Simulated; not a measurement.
Base system: HfO₂ in the fluorite structure (space group Fm-3m, No. 225; a = 5.098 Å). Axes: x, y, z lie along the cube axes.

The values are results of DFT with PBE, PAW potentials and a 420 eV plane-wave cutoff, no spin-orbit coupling, earlier PAW set, not measurements.

Base values:

| Item | Result |
|---|---|
| Pressure | 0.00 GPa |

The change: strain tensor (xx, yy, zz, yz, xz, xy) = (−1.07, −0.86, +1.72, +0.22, −1.12, −1.78) %, atoms relaxed at fixed cell.

Q: Estimate the effect on the largest internal atomic displacement.

A: The largest internal atomic displacement amounts to 0.016 Å.

Q: Predict the new pressure.

A: The pressure (mean of the normal stresses, compression positive) goes from zero to 0.84 GPa.

Q: Estimate the effect on the energy relative to the base.

A: The energy goes up by 12 meV/atom.

No phonon test of stability was made. This is not the structure that HfO2 has at room temperature and ambient pressure.
